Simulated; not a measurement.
**What tensor shear ε_xy = +1.71 % does to PbSe**

Consider PbSe in the rock salt structure (space group Fm-3m, No. 225; a = 6.041 Å). Axes: x, y, z lie along the cube axes.

It is then changed as follows: tensor shear ε_xy = +1.71 % (engineering shear γ = 0.0342); the atoms relax in the strained cell.

Computed with Kohn–Sham DFT with the LDA functional, run with PAW and 420 eV plane waves, no SOC. Γ-centred 10×10×10 mesh, Fermi–Dirac width 0.05 eV.

The volume per atom is still 27.55 Å³ and the space group becomes Immm (No. 71) (base: Fm-3m (No. 225)). The shortest interatomic distance stays 3.020 Å and the energy goes up by 1.7 meV/atom. The pressure (mean of the normal stresses, compression positive) is still 0.0 GPa and the band gap stays zero. The stress (xx, yy, zz, yz, xz, xy; compression positive) is (0.0, 0.0, 0.0, 0.0, 0.0, -0.6) GPa (rough).

Final structure:

```xyz
2
Lattice="0.0516 3.0204 3.0204 3.0204 0.0516 3.0204 3.0721 3.0721 0.0000" Properties=species:S:1:pos:R:3 pbc="T T T"
Pb     0.0000     0.0000     0.0000
Se     3.0721     3.0721     3.0204
```

Cost of the whole job for the changed cell (relaxation, final SCF and bands): about 12 core-seconds (a rough figure).

A case with no gap was solved on a k-mesh chosen for an insulator, which is coarse for it. Without a gap, meshes like the base's 10×10×10 leave anisotropic stresses uncertain by several tenths of a GPa, and small strain energies with them. With Pb present, leaving out spin-orbit coupling can change the band edges. Stability against distortions was not tested. The final runs are not spin-polarised. Gaps under 0.05 eV, about the width of the smearing, are given as zero. A zero or small gap of PbSe can be the functional's error rather than a property of the material.
